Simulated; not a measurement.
## Computed paths: Nb vacancy in NbIr3 (Pm-3m), neutral cell

Consider Nb vacancy in NbIr3 (Pm-3m), neutral cell. Method: PBE, PAW (plane waves to 420 eV).

Settings: 32 host sites, the relaxed PBE lattice, a 2×2×2 k-point mesh shifted by half a step, smearing 0.10 eV, spin-restricted, no image-charge correction. No zero-point or tunnelling terms. Spin-orbit coupling is left out. Forms of the defect that were not tried may lie lower.

Barriers: single points on a 4×4×4 k-point mesh shifted by half a step at the bands' geometries (they differ from the bands' own by up to 0.17 eV, and are uncertain by about as much).

```tsv
Route	Start site over the lowest site run (eV)	Hop (Å)	Forward barrier (eV)	Backward barrier (eV)	Neighbours at the start	Neighbours at the saddle	Saddle order	Forward, on the band's own sampling (eV)
one Ir neighbour of the other sublattice jumps into the vacancy and becomes an antisite	0.00	2.62	3.18	1.54	4 Ir at 2.76, 4 Ir at 2.78; 2 Nb at 2.77, Nb at 2.79 Å	2 Ir at 2.51, 2 Ir at 2.52, Ir at 3.02, Ir at 3.09; Nb at 3.02, Nb at 3.07 Å	not checked, on a symmetry element	3.08
```

Paths come from CI-NEB runs.  A band can be held on a symmetry element, so unchecked saddle points there may be too high.
